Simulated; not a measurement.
Input and output of a self-consistent single point for the (110) slab of ScAl3 (cut from a parent of space group no. 221; 8 atoms in the cell)

Method of the run: PBE (plane waves, PAW).

Input as run:

Input:
```yaml
crystal:
  lattice:
    - [4.087810, 0.000000, 0.000000]
    - [0.000000, 5.781036, 0.000000]
    - [0.000000, 0.000000, 18.335800]
  atoms:
    - { symbol: Sc, position_ang: [0.020513, 3.568454, 8.429187] }
    - { symbol: Sc, position_ang: [0.012468, 0.733382, 11.327491] }
    - { symbol: Al, position_ang: [2.031449, 5.007545, 6.982566] }
    - { symbol: Al, position_ang: [2.016194, 2.189949, 6.963552] }
    - { symbol: Al, position_ang: [0.002019, 0.703043, 8.481041] }
    - { symbol: Al, position_ang: [2.071706, 2.227427, 9.876450] }
    - { symbol: Al, position_ang: [2.051357, 5.083450, 9.952287] }
    - { symbol: Al, position_ang: [-0.030082, 3.610881, 11.330644] }
basis:
  ecutwfc: 30.9 Ry
kpoints:
  mp_grid: { grid: [7, 5, 1] }
hamiltonian:
  xc: pbe
  pseudopotentials: { kind: paw }
efield:
  axis: 3
  dipole_correction: true
scf:
  occupations: { method: fermi_dirac, width: 0.0073 Ry }
output:
  forces: true
  eigenvalues: true
```

The program printed (abridged):

```
WARN dft: RAYON_NUM_THREADS=1 ignored (pool sized by the plan → 1); use --threads N
Pseudopotentials: kind: paw
Pseudopotential: Sc, paw, valence charge 11
Pseudopotential: Al, paw, valence charge 3
Crystal: 8 atoms, lattice volume = 433.308 Å³
Basis set: ecut = 420.4159175005146 eV, 8471 PW (Γ), exchange–correlation on 60×80×250 points (8 copies of the dense FFT grid, shifted against one another)
Bands: 28, of which v1, the nominal top of the filled ones, is band 20 counted from 1 (19 counted from 0)
Symmetry: 1 space group operations
Space group: P1 (ITA 1), of the structure as read, at distance tolerance 7.6e-5 Å
k-points: 18 of 35 (time reversal used)
Initial density: superposition of atomic densities (neutral atoms: chi_scale 0, normalization atom), corrected by the library's trained network
Initial wavefunctions: pseudopotential atomic-orbital guess
Eigensolver: davidson
Functional: x = pbe(κ = 0.804, μ = 0.2195149727645171), c = pbe(β = 0.06672455060314922)
SCF iter   1: F=—  HF=-7495.779237 eV  |F-HF|=—  |Δ(HF+E_count)|=         —  Δρ=2.23e-3  dr2=4.71e-2  ethr=1.77e-3  p=0.081 e·Å  D=3.39e-2 V/Å  ΔV_dip=-0.62 eV  dr2_dipole=7.37e-3  V_vac-E_F(+/−)=3.58/4.20 eV  ⟨swp⟩=9.2  Hψ=2958  notcnv=0
all-band conjugate gradients solve this SCF's bands
efield: sawtooth ramp at fractional position 0.9489 (placed from the atoms, in the widest stretch of the axis that holds none …
preconditioner: auto → LDOS
SCF iter   2: F=—  HF=-7495.776950 eV  |F-HF|=—  |Δ(HF+E_count)|=   2.29e-3  Δρ=7.49e-4  dr2=6.24e-3  ethr=1.18e-4  p=0.051 e·Å  D=2.11e-2 V/Å  ΔV_dip=-0.39 eV  dr2_dipole=6.52e-4  V_vac-E_F(+/−)=3.69/4.08 eV  ⟨swp⟩=2.3  Hψ=975  notcnv=0
SCF iter   3: F=—  HF=-7495.776757 eV  |F-HF|=—  |Δ(HF+E_count)|=   1.93e-4  Δρ=2.17e-4  dr2=5.25e-4  ethr=1.56e-5  p=0.057 e·Å  D=2.36e-2 V/Å  ΔV_dip=-0.43 eV  dr2_dipole=2.53e-5  V_vac-E_F(+/−)=3.68/4.11 eV  ⟨swp⟩=2.0  Hψ=662  notcnv=0
SCF iter   4: F=—  HF=-7495.776746 eV  |F-HF|=—  |Δ(HF+E_count)|=   1.15e-5  Δρ=6.58e-5  dr2=4.71e-5  ethr=1.31e-6  p=0.054 e·Å  D=2.26e-2 V/Å  ΔV_dip=-0.41 eV  dr2_dipole=7.48e-6  V_vac-E_F(+/−)=3.69/4.11 eV  ⟨swp⟩=2.0  Hψ=722  notcnv=0
SCF iter   5: F=—  HF=-7495.776708 eV  |F-HF|=—  |Δ(HF+E_count)|=   3.81e-5  Δρ=1.65e-5  dr2=3.03e-6  ethr=1.18e-7  p=0.053 e·Å  D=2.23e-2 V/Å  ΔV_dip=-0.41 eV  dr2_dipole=5.04e-7  V_vac-E_F(+/−)=3.70/4.10 eV  ⟨swp⟩=2.3  Hψ=908  notcnv=0
SCF iter   6: F=—  HF=-7495.776708 eV  |F-HF|=—  |Δ(HF+E_count)|=   5.79e-7  Δρ=1.07e-5  dr2=6.57e-7  ethr=7.58e-9  p=0.053 e·Å  D=2.22e-2 V/Å  ΔV_dip=-0.41 eV  dr2_dipole=1.06e-9  V_vac-E_F(+/−)=3.70/4.10 eV  ⟨swp⟩=2.0  Hψ=850  notcnv=0
SCF iter   7: F=-7495.776708 eV  HF=-7495.776708 eV  |F-HF|=7.16e-9  |Δ(HF+E_count)|=   2.39e-8  Δρ=2.18e-6  dr2=3.76e-8  ethr=2.50e-10  p=0.053 e·Å  D=2.22e-2 V/Å  ΔV_dip=-0.41 eV  dr2_dipole=2.07e-9  V_vac-E_F(+/−)=3.70/4.10 eV  ⟨swp⟩=8.6  Hψ=2617  notcnv=0
WARN: efield: at this solve's end the planar-averaged density reaches 1.01e-5 e/Å³ inside the ramp window [0.8943, 0.1034] (bound 1e-5 e/Å³) …
SCF 1 converged in 7 iterations: F = -7495.776708 eV  dr2 = 3.76e-8
SCF converged after 7 iterations
Free energy (F): -7495.776708 eV
Harris-Foulkes:  -7495.776708 eV  (|F-HF|=7.16e-9)
Internal energy: -7495.625142 eV  (E = F + TS)
E sigma→0 (E₀):  -7495.700925 eV
Entropy (-TS):   -0.151567 eV (-18.946 meV/atom)
Fermi energy:    0.276573 eV
Dipole field:    D = 0.022157 V/Å  (p = 0.053057 e·Å, saw-weighted, corrected)
Work function:   Φ+ = 3.6981 eV   Φ− = 4.1045 eV
Levels:          The Fermi level and band energies are counted from a zero that moves with the ramp; work functions are not
Vacuum region:   at the solve's end the planar-averaged density reaches 1.01e-5 e/Å³ inside the ramp window [0.8943, 0.1034] (bound 1e-5 e/Å³)
--- Per-component energies (eV) ---
  E_band       = -598.521371
  E_kinetic    = 651.081407
  E_local      = -10886.537655  (includes V_loc(G=0)·N_el)
  E_nonlocal   = 230.821391
  E_hartree    = 5043.291270
  E_xc         = -441.506112
  E_vxc        = -424.550633  (∫ρ·V_xc dr)
  E_paw        = -4716.015144  (= ΣΔE_a)
  E_vpaw       = -255.658665  (= ΣTr[D̂ρ^β])
  E_aug_tail   = 0.000007  (compensation charges beyond the density's cutoff)
  E_efield     = 0.000588  (sawtooth field / dipole correction)
  E_vefield    = -0.269121  (∫n·V_field dr)
  E_ewald      = 2623.239106
  E_smearing   = -0.151567  (= −TS)
  E_closure    = 0.000000  (closes the sum)
  Σ components = -7495.776708   (vs F -7495.776708, Δ=0.00e0)
--- Forces (eV/Å), atoms counted from 1 ---
  atom   1  Sc    -0.16838466     0.45089571     0.01380100
  atom   2  Sc     0.00931677     0.12147049     0.20728575
  atom   3  Al     0.07146735     0.69150026     0.33968982
  atom   4  Al     0.12433902    -0.75363598     0.28134463
  atom   5  Al     0.00287999    -0.06910764    -1.08040848
  atom   6  Al    -0.13282978    -0.32436726     0.29200400
  atom   7  Al     0.00200859    -0.18330846    -0.12591308
  atom   8  Al     0.09120339     0.06655411     0.07231655
  max |Σ_I F_I| component: 1.20e-4 eV/Å
--- Band table (eV; the first three rows and the last of 18) ---
  k-point 0: bands = ["-49.4960", "-48.6897", "-28.3062", "-28.1229", "-28.0187", "-27.4074", "-27.3774", "-27.3654", "-8.5864", "-6.4493", "-4.5935", "-4.3068", "-3.0310", "-2.4034", "-2.1280", "-0.8736", "-0.6790", "-0.5972", "0.3109", "0.4023", [...]
  k-point 1: bands = ["-49.4960", "-48.6897", "-28.3062", "-28.1229", "-28.0190", "-27.4074", "-27.3774", "-27.3657", "-8.4085", "-6.3889", "-5.5954", "-3.8070", "-3.3522", "-2.2692", "-1.2926", "-0.8739", "-0.8261", "-0.5459", "0.0064", "0.3380", [...]
  k-point 2: bands = ["-49.4960", "-48.6897", "-28.3062", "-28.1229", "-28.0195", "-27.4073", "-27.3774", "-27.3663", "-7.9026", "-6.9971", "-5.6019", "-4.7502", "-2.8256", "-1.8954", "-1.1440", "-0.8599", "-0.6042", "-0.4382", "-0.2718", "0.6102", [...]
  k-point 17: bands = ["-49.4951", "-48.6886", "-28.3041", "-28.1440", "-28.0169", "-27.4067", "-27.4031", "-27.3626", "-6.9196", "-5.4898", "-5.0526", "-4.4908", "-3.8964", "-2.6166", "-2.3079", "-1.6767", "-1.2357", "-0.9911", "-0.6155", [...]
```

The run converged in 7 iterations.

The starting cell comes from a database of computed structures (which also holds hypothetical and non-ambient phases and stackings), without a prior relaxation at this level. The slab is cut from that crystal, and its faces are unrelaxed. Its atoms were displaced at random. Forces in this geometry exceed 1 eV/Å.
